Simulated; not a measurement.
Subject: the surface energy of the In11P11 slab, the mean of its two faces. Reaction: 11 InP (zinc blende) → cell A.

Cell A: a slab of composition In11P11 built on InP (zinc blende, F-43m) (110), with all 22 atoms built on that crystal's sites and then relaxed, rectangular cell of 4.21 × 5.96 Å (25.1 Å²), symmetry Pmm2 within 0.02 Å, 21.5 Å thick under 16 Å of vacuum, in-plane vectors held at the crystal's; planes from bottom to top: P | In | InP × 9 | In | P; spin state with PBE: run without spin, k-point mesh 7×5×1.
```xyz
22
Lattice="4.2142 0.0000 0.0000 0.0000 5.9598 0.0000 0.0000 0.0000 37.3917" Properties=species:S:1:pos:R:3 pbc="T T T"
In     0.0000     5.6044     8.6050
P      2.1071     4.3590     7.9290
In     2.1071     3.0443    10.1640
P      4.2142     1.5531    10.2942
In     0.0000     0.0435    12.4134
P      2.1071     4.5037    12.3401
In     2.1071     3.0386    14.4608
P      4.2142     1.5470    14.4979
In     0.0000     0.0461    16.5964
P      2.1071     4.5170    16.5831
In     2.1071     3.0324    18.6958
P      4.2142     1.5424    18.6958
In     4.2142     0.0461    20.7953
P      2.1071     4.5170    20.8086
In     2.1071     3.0386    22.9309
P      0.0000     1.5470    22.8938
In     0.0000     0.0435    24.9782
P      2.1071     4.5037    25.0515
In     2.1071     3.0443    27.2277
P      4.2142     1.5531    27.0975
In     0.0000     5.6044    28.7867
P      2.1071     4.3590    29.4627
```

Reference: InP (zinc blende, F-43m), 2 atoms in the cell, the relaxed perfect crystal repeated, atoms not moved again, k-point mesh 7×5×14 on the run's own vectors.

Plane-wave PAW calculations with the program, its default PAW set, cutoff 420 eV, 500 eV for r2SCAN. The structures are at rest with PBE, within the held lattices; other levels are single points on them. HSE06 runs on coarser k-point meshes, mended by the PBE difference between the two meshes. Neutral cells; Fermi-Dirac smearing of at most 0.05 eV in the solids, energies taken to zero width. The lattices are those relaxed with PBE or held as stated, so at other levels the solids can be strained, which adds to the spread. Larger cells are relaxed from a start prepared with the learned potential CHGNet till forces fall under 0.03 eV/Å, which some starts already meet. A dispersion term (D3(BJ), or D4 for r2SCAN) was computed beside these levels and is taken off wherever the name lacks it. No zero-point or thermal terms. Cells are local rest points, mostly with their start's symmetry. Spin-orbit coupling is left out. Values are for these cell sizes. Cell A has symmetry Pmm2 within 0.02 Å and got no random move, so less symmetric positions, which may lie lower, weren't tried.

Task: Predict the value from PBE.

Result: 0.59 J/m², for 11 InP (zinc blende) → cell A.

Task: How does the value move with the functional?

Result: 
```tsv
Level	value (J/m²)	less PBE
r2SCAN	0.72	0.13
HSE06	0.68	0.09
```

The levels shown span 0.13 J/m², from PBE (0.59) to r2SCAN (0.72).
